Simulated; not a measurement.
Take a 15-atom supercell of Sb2Te3 in the Bi2Te3 type structure (space group R-3m, No. 166) at its relaxed geometry as the base.

```xyz
15
Lattice="2.1381 1.2344 9.9416 -6.4142 3.7032 0.0000 0.0000 -7.4064 0.0000" Properties=species:S:1:pos:R:3 pbc="T T T"
Sb    -4.2761     2.4688     1.9602
Sb     0.0000    -4.9376     1.9602
Sb    -2.1381    -1.2344     1.9602
Sb    -4.2761     2.4688     7.9814
Sb     0.0000    -4.9376     7.9814
Sb    -2.1381    -1.2344     7.9814
Te    -2.1381    -3.7032     0.0000
Te    -4.2761     0.0000     0.0000
Te     0.0000     0.0000     0.0000
Te    -2.1381    -3.7032     6.2682
Te    -4.2761     0.0000     6.2682
Te     0.0000     0.0000     6.2682
Te     0.0000    -2.4688     3.6734
Te    -2.1381     1.2344     3.6734
Te    -4.2761    -2.4688     3.6734
```

Method: PBE-D3(BJ), PAW, cutoff 420 eV, no spin-orbit coupling.

One neutral defect a cell, atoms relaxed at fixed cell.

One change was made to it. Results:

The pressure goes from zero to 0.5 GPa; the largest displacement of a host atom from its site in the perfect cell comes out as 0.07 Å.

**Question.** Which change produced these results?
A. Bi on a Sb site
B. As on a Sb site, symmetric start
C. Li interstitial (started 2.79 Å from the nearest host atom), symmetric start

**Answer.** A, Bi on a Sb site. For comparison, the pressure in the other runs: Li interstitial (started 2.79 Å from the nearest host atom), symmetric start gives 1.2 GPa; As on a Sb site, symmetric start gives -8.1 kbar.

The cell is small, so the values are those of an ordered compound at a high defect concentration; dilute-limit values will differ. The mesh was chosen for an insulator and is coarse for the gapless case. Defects with a symmetric start kept the site's symmetry and may sit on a saddle; the others started slightly shaken. The final runs are not spin-polarised. Gaps under 0.05 eV, about the width of the smearing, are given as zero.
